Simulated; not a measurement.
# GaSe under a change: isotropic strain +2.81 %

The reference is GaSe in the beta-GaS type structure (space group P6_3/mmc, No. 194; a = 3.7536 Å, c = 16.1179 Å; layered, stacked along the Cartesian z axis).

The change: an isotropic linear strain of +2.81 %, atoms relaxed at fixed cell.

Method: Kohn–Sham DFT with the r2SCAN+rVV10 functional, run with PAW and 500 eV plane waves, no SOC. k-mesh 10×10×2 (Γ-centred); smearing 0.05 eV (Fermi–Dirac).

| quantity | base | changed | shift |
|---|---|---|---|
| volume per atom | 24.58 Å³ | 26.71 Å³ | +2.13 Å³ |
| space group | P6_3/mmc (No. 194) | P6_3/mmc (No. 194) | – |
| shortest interatomic distance | 2.431 Å | 2.446 Å | +0.015 Å |
| energy relative to the base (free energy F) | 0 meV/atom | +18 meV/atom | +18 meV/atom |
| pressure (mean of the normal stresses, compression positive) | 0.00 GPa | -2.50 GPa | -2.505 GPa |
| band gap | 1.47 eV | 1.06 eV | -0.41 eV |
| gap character | direct at Γ | direct at Γ | – |
| mean gap deformation potential ΔEg/Δln V | – | -4.9 eV | – |
| width of the top valence band | 2.33 eV | 2.11 eV | -0.22 eV |
| electron mass | 0.15 mₑ along c, 0.14 mₑ across (at Γ) | 0.16 mₑ along c, 0.13 mₑ across (at Γ) | – |
| valence-band top at Γ (three highest levels, from the VBM) | 0.00, -1.26, -1.26 eV | 0.00, -1.20, -1.40 eV | – |
| valley order (the lowest conduction-band minima on the path, energy above the VBM, named in the base's zone) | Γ 1.47 eV; M (1/2, 0, 0) 1.49 eV; K (1/3, 1/3, 0) 1.70 eV | Γ 1.06 eV; M (1/2, 0, 0) 1.56 eV; K (1/3, 1/3, 0) 2.04 eV | – |
| largest internal atomic displacement | – | 0.100 Å | – |

Masses are band curvatures over ±0.01 Å⁻¹ around the edge. Stability against distortions was not tested.
